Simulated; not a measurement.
Consider the following.

```
CELL_PARAMETERS angstrom
      3.88664     0.00000     0.00000
      0.00000     3.88664     0.00000
      0.00000     0.00000     3.88664
ATOMIC_POSITIONS crystal
  Tl 0.00000 0.00000 0.00000
  Br 0.50000 0.50000 0.50000
```

Computed with r2SCAN+D4 with spin-orbit coupling, rigid bands (plane waves, PAW). Condition of this run: hydrostatic pressure 2 GPa (the target of the relaxation). Geometry: cell and atoms relaxed with r2SCAN+d4, then loaded as said.

### Question
Predict the electron conductivity mass (n e² τ/σ) at 300 K, by direction if it differs.

### Answer
0.30 mₑ.

### Question
What conductivity effective mass do dilute holes have at 300 K?

### Answer
0.37 mₑ.

### Question
And the band gap?

### Answer
1.24 eV at this level; semilocal functionals usually fall short of the measured gap.

Rigid bands, one relaxation time for all states, no polarons. Geometry: cell and atoms relaxed with r2SCAN+D4.
